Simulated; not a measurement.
Terminations of the (111) face of orthorhombic SnSe against the chemical potential of Se. Δμ(Se) runs from -0.92 eV (Sn-rich) to 0 (Se-rich), a span set by the bulk's formation energy; reservoirs: trigonal Se, beta tin. Values are surface energies in J/m², without vibrational terms. Labels give the top and bottom planes; other terminations than these are not in the comparison.

Method: PBE with D3(BJ) dispersion (plane waves to 420 eV, PAW).

| Δμ(Se) (eV) | Sn / Sn (stoichiometric) | Sn / Sn (excess 2 Sn) |
|---|---|---|
| -0.92 | 0.43 | 0.63 |
| -0.74 | 0.43 | 0.67 |
| -0.55 | 0.43 | 0.71 |
| -0.37 | 0.43 | 0.75 |
| -0.18 | 0.43 | 0.79 |
| 0.00 | 0.43 | 0.83 |
